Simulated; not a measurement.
Short convergence ladders for Sb (I4/mcm, 4 atoms in the cell; not the ambient phase, which is rhombohedral, R-3m)

```xyz
4
Lattice="-4.0179 4.0179 2.0194 4.0179 -4.0179 2.0194 4.0179 4.0179 -2.0194" Properties=species:S:1:pos:R:3 pbc="T T T"
Sb     1.2155     2.8024     0.0000
Sb     2.8024     1.2155     2.0194
Sb     5.2334     1.2155     0.0000
Sb    -1.2155     2.8024     2.0194
```

Base method: LDA (PW92), default PAW files made with PBE (plane waves).

Base settings: basis.ecutwfc = 30.9 Ry; kpoints.mp_grid.grid = 7 7 7; hamiltonian.xc = lda; hamiltonian.pseudopotentials = {kind: paw} (the program's default PAW files); scf.occupations.method = gaussian; scf.occupations.width = 0.0073 Ry.

Core times come from one kind of shared machine, to one figure; runs under 30 s give none.

**Zone-centre phonons against the cutoff**

In this ladder: phonons.method = dfpt.

The mesh stays at the base's, so the ladder's end is converged at best in this setting alone.

Frequencies are those of the unrelaxed cell, without the LO-TO term of polar crystals.

Only quantities that move along the ladder and can be compared are tabulated.

```tsv
basis.ecutwfc	highest zone-centre frequency (cm⁻¹)	lowest optical frequency (cm⁻¹)	core time / last (rough)
15.4 Ry	137.7	-42.7	0.2
18.4 Ry	100.4	34.6	0.3
21.7 Ry	100.4	41.6	0.3
30.9 Ry	98.6	42.9	0.6
46.3 Ry	98.6	42.9	1
```

Coarsest basis.ecutwfc that holds the highest zone-centre frequency within 10 cm⁻¹ of the last step, with all finer ones: 18.4 Ry, at about 0.3 of the last step's time; the step before is off by 39 cm⁻¹.

Coarsest basis.ecutwfc that holds the lowest optical frequency within 5 cm⁻¹ of the last step, with all finer ones: 21.7 Ry, at about 0.3 of the last step's time; the step before is off by 8.3 cm⁻¹.

**Zone-centre phonons against the mesh**

In this ladder: phonons.method = dfpt.

Frequencies are those of the unrelaxed cell, without the LO-TO term of polar crystals.

Only quantities that move along the ladder and can be compared are tabulated.

| kpoints.mp_grid.grid | highest zone-centre frequency (cm⁻¹) | lowest optical frequency (cm⁻¹) | core time / last (rough) |
|---|---|---|---|
| 3 3 3 | 116.7 | 52.8 | – |
| 5 5 5 | 123.6 | 40.5 | 0.04 |
| 9 9 9 | 108.1 | 46.1 | 0.2 |
| 13 13 13 | 107.5 | 45.9 | 1 |

Coarsest kpoints.mp_grid.grid that holds the highest zone-centre frequency within 2 cm⁻¹ of the last step, with all finer ones: 9 9 9, at about 0.2 of the last step's time; the step before is off by 16 cm⁻¹.

Coarsest kpoints.mp_grid.grid that holds the lowest optical frequency within 2 cm⁻¹ of the last step, with all finer ones: 9 9 9, at about 0.2 of the last step's time; the step before is off by 5.4 cm⁻¹.

**The force threshold of a relaxation**

On Sb (Fmm2, 4 atoms in the cell): one atom moved by 0.15 angstrom.

In this ladder: relax = atoms.

The mesh stays at the base's, so the ladder's end is converged at best in this setting alone.

Only quantities that move along the ladder and can be compared are tabulated.

```tsv
relax.f_tol	free energy less the last step's (meV/atom)	largest force left (eV/Å)	relaxation steps	core time / last (rough)
0.2 eV/Å	1.08	0.1071	2	0.5
0.05 eV/Å	0.23	0.0545	3	0.7
0.02 eV/Å	0.00	0.0079	4	0.8
0.001 eV/Å	0.00	0.0001	5	1
```

Coarsest relax.f_tol that holds the free energy within 0.2 meV/atom of the last step, with all finer ones: 0.02 eV/Å; the step before is off by 0.23 meV/atom.

Coarsest relax.f_tol that holds the largest force left within 0.02 eV/Å of the last step, with all finer ones: 0.02 eV/Å; the step before is off by 0.054 eV/Å.

On the base run: the starting cell comes from a database of computed structures (which also holds hypothetical and non-ambient phases and stackings), without a prior relaxation at this level. Its lattice was rescaled by up to half a per cent.

Keys are those of the program.
